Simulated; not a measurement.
Cells marked so need not be the phases stable at ambient conditions, and some may be hypothetical.

The gap is the functional's own. No spin-orbit coupling. Mid-gap values are interpolated on the energy grid.

A. CuI (P6_3mc, wurtzite, not sure to be the ambient phase, 4 atoms a cell, 27.2 Å³ an atom), along the normal of (100)
B. SiO2 (I-42d, not sure to be the ambient phase, 6 atoms a cell, 15.0 Å³ an atom), along the normal of (100)
C. Ga2O3 (R-3c, corundum, the metastable α phase, 10 atoms a cell, 9.7 Å³ an atom), along the normal of (110)

Question: Rank these by mid-gap decay constant of the slowest evanescent state (highest first), as r2SCAN gives it.

Answer: B (0.54 1/Å), C (0.25 1/Å), A (0.15 1/Å)
